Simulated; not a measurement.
A run: Cu3Au with a change (isotropic strain +2.41 %); r2SCAN, no spin-orbit coupling.

Input:

Input:
```yaml
crystal:
  lattice:
    - [3.824611336, 0, 0]
    - [0, 3.824611336, 0]
    - [0, 0, 3.824611336]
  atoms:
    - { symbol: Cu, position: [0, 0.5, 0.5] }
    - { symbol: Cu, position: [0.5, 0.5, 0] }
    - { symbol: Cu, position: [0.5, 0, 0.5] }
    - { symbol: Au, position: [0, 0, 0] }
basis: { ecutwfc: 500, ecutrho_ratio: 4, xc_grid: 4, fft_grid_basis: typed }
kpoints: { mp_grid: { grid: [16, 16, 16] } }
hamiltonian:
  xc: r2scan
  dispersion: none
  pseudopotentials: { kind: paw }
scf: { occupations: { method: fermi_dirac, width: 0.1 }, convergence: { dr2_threshold: 0.0000000004 } }
relax: { f_tol: 0.005, max_steps: 50 }
output: { forces: true, stress: true }
checkpoint: { write: state.ck, write_every: 1000 }
```

Output (explanatory and most iteration lines left out):

```
Relaxation: its limit of steps is 50 (relax.max_steps)
Pseudopotential: Cu, paw, valence charge 19
Pseudopotential: Au, paw, valence charge 19
Crystal: 4 atoms, lattice volume = 55.945 Å³
Basis set: ecut = 500 eV, 1365 PW (Γ), exchange–correlation on 120×120×120 points (64 copies of the dense FFT grid, shifted against one another)
Bands: 46, of which v1, the nominal top of the filled ones, is band 38 counted from 1 (37 counted from 0)
Symmetry: 48 space group operations
Space group: Pm-3m (ITA 221), of the structure as read, at distance tolerance 3.8e-5 Å
k-points: 165 of 4096
Functional: x = r2scan, c = r2scan; τ floored in thin density (d = 2e-4 eV/Å³)
SCF iter   1: F=—  HF=-33057.347487 eV  |F-HF|=—  |Δ(HF+E_count)|=         —  Δρ=3.58e-2  dr2=4.12e-1  dr2_τ=1.03e-2  ethr=1.77e-3  ⟨swp⟩=5.5  Hψ=24520  notcnv=0  defer=152
SCF iter   2: F=—  HF=-33057.315191 eV  |F-HF|=—  |Δ(HF+E_count)|=   3.23e-2  Δρ=1.48e-2  dr2=7.05e-2  dr2_τ=4.66e-3  ethr=5.42e-4  ⟨swp⟩=2.0  Hψ=12654  notcnv=0  defer=331
SCF 1 converged in 12 iterations: F = -33057.280007 eV  dr2 = 2.00e-10
relax step   1: F+E_penalty+E_count = -33057.28000749 eV  Δ(F+E_penalty+E_count) = +0.000e0 eV  max|allowed force component| = 8.612e-29 eV/Å  Δτ_max = 0.0000 Å  (12 SCF iters, accepted)
Crystal: 4 atoms, lattice volume = 55.945 Å³
SCF iter   1: F=—  HF=-33057.280007 eV  |F-HF|=—  |Δ(HF+E_count)|=         —  Δρ=7.47e-7  dr2=2.00e-10  dr2_τ=1.74e-12  ethr=1.00e-12  ⟨swp⟩=2.6  Hψ=27934  notcnv=0  defer=235
SCF iter   2: F=-33057.280007 eV  HF=-33057.280007 eV  |F-HF|=1.60e-10  |Δ(HF+E_count)|=  4.37e-11  Δρ=7.12e-7  dr2=2.00e-10  dr2_τ=3.05e-12  ethr=1.00e-12  ⟨swp⟩=4.0  Hψ=23775  notcnv=0
SCF 2 converged in 2 iterations: F = -33057.280007 eV  dr2 = 2.00e-10
SCF converged after 2 iterations
Free energy (F): -33057.280007 eV
Internal energy: -33057.243907 eV  (E = F + TS)
E sigma→0 (E₀):  -33057.261957 eV
Entropy (-TS):   -0.036101 eV (-9.025 meV/atom)
Fermi energy:    16.538233 eV
--- Forces (eV/Å), atoms counted from 1 ---
  atom   1  Cu     0.00000000     0.00000000     0.00000000
  atom   2  Cu    -0.00000000    -0.00000000     0.00000000
  atom   3  Cu     0.00000000    -0.00000000    -0.00000000
  atom   4  Au     0.00000000    -0.00000000    -0.00000000
--- Stress (GPa, compression-positive) ---
       -9.513901       0.000000       0.000000
        0.000000      -9.513901       0.000000
        0.000000       0.000000      -9.513901
  P = ⅓ Tr σ = -9.5139 GPa (-95.139 kbar)
--- Relaxed structure (1 steps of the walk, 1 accepted, 0 SCFs on fresh bases) ---
  atoms:
    - { symbol: Cu, position: [0.0, 0.5, 0.5] }
    - { symbol: Cu, position: [0.5, 0.5, 0.0] }
    - { symbol: Cu, position: [0.5, 0.0, 0.5] }
    - { symbol: Au, position: [0.0, 0.0, 0.0] }
```

Stability against distortions was not tested. The final runs are not spin-polarised. The cell was made from Cu3Au in the Cu3Au type structure (space group Pm-3m, No. 221) by this change: isotropic strain +2.41 %.
